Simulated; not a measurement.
Structures of equal composition on the (111) surface of germanium: C on one of 4 surface atoms, no caps; C on one of 4 atoms under the surface, no caps. The slabs share one bottom face, and each structure is named by its start. These are constructed structures in small cells; real faces may alloy, dewet or reconstruct in larger ones, and not all known structures of the face are among them. Thin slabs with their middle layers held fixed, Fermi-Dirac smearing of 0.025 eV. Bottom of the slabs: built like the top, H on every dangling bond, free. Relaxed from the named starts with such symmetry as they have, on meshes of like density; energies extrapolated to zero smearing; no spin-orbit coupling, no U. Spin-polarised runs, if any, are marked in brackets, and their order is one that fits the cell; the others ran without spin. Where a second, spin-polarised start was run, the lower counts.

Computed with PBE (plane waves to 420 eV, PAW).

### Question
Put the candidates in order of energy per 1x1 cell, lowest first, for PBE.

### Answer
C on one of 4 atoms under the surface, no caps (0.000 eV (like top atoms buckled by 0.6 Å), no gap over 0.04 eV on the mesh), C on one of 4 surface atoms, no caps (0.078 eV, no gap over 0.04 eV on the mesh)
